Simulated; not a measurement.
**BeS: uniaxial strain ε_zz = −2.50 %**

Take BeS in the zinc blende structure (space group F-43m, No. 216; a = 4.8686 Å) as the base. Axes: x, y, z lie along the cube axes.

Now apply this change: uniaxial strain ε_zz = −2.50 %, all other strain components held at zero; the atoms relax in the strained cell.

Method: r2SCAN, PAW, 500 eV (no SOC). Γ-centred 12×12×12 mesh, Fermi–Dirac width 0.05 eV.

```csv
quantity,base,changed,shift
volume per atom,14.43 Å³,14.06 Å³,-0.361 Å³
space group,F-43m (No. 216),I-4m2 (No. 119),–
energy relative to the base (free energy F),0 meV/atom,+4.7 meV/atom,+4.7 meV/atom
"pressure (mean of the normal stresses, compression positive)",0.00 GPa,2.58 GPa,+2.58 GPa
band gap,3.59 eV,3.31 eV,-0.28 eV
gap character,–,"indirect, Γ → M",–
smallest direct gap,6.22 eV,6.11 eV,-0.11 eV
electron mass,"0.79 mₑ along k, 0.29 mₑ across (at X)","0.75 mₑ along k, 0.29 mₑ across (at X)",–
hole mass,–,"0.35 mₑ along z, 0.53 mₑ across (at Γ)",–
"valence-band top at Γ (three highest levels, from the VBM)","0.00, 0.00, 0.00 eV","0.00, -0.14, -0.14 eV",–
"stress (xx, yy, zz, yz, xz, xy; compression positive)",–,"(1.75, 1.75, 4.23, 0.00, 0.00, 0.00) GPa",–
```

Final structure:

```yaml
crystal:
  lattice:
    - [0.00000, 2.43431, 2.37345]
    - [2.43431, 0.00000, 2.37345]
    - [2.43431, 2.43431, 0.00000]
  atoms:
    - { symbol: Be, position: [0.00000, 0.00000, 0.00000] }
    - { symbol: S, position: [0.25000, 0.25000, 0.25000] }
```

Masses are band curvatures over ±0.01 Å⁻¹ around the edge. Along k means along the line from Γ to the band edge. No phonon test of stability was made. k-point labels follow each cell's own Brillouin zone.
